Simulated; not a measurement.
```
PbTe
1.0
    0.10690     3.29829     3.26343
    3.29829     0.10690     3.26343
    3.40519     3.40519     0.00000
Te Pb
1 1
Direct
  0.00000   0.00000   0.00000
  0.50000   0.50000   0.50000
```

Computed with r2SCAN with spin-orbit coupling, rigid bands (plane waves, PAW). Condition of this run: uniaxial stress along [110] of -2 GPa (compression positive) (the target of the relaxation). Geometry: cell and atoms relaxed with r2SCAN, then loaded as said.

Is this a good metal at this level?

No. No gap is resolved, and few carriers conduct, as in a semimetal or a zero-gap semiconductor. N(E_F) = 0.0103 states/eV a cell at 300 K and the Drude plasma energy along the Cartesian x axis is 0.33 eV, far under that of a simple or noble metal.
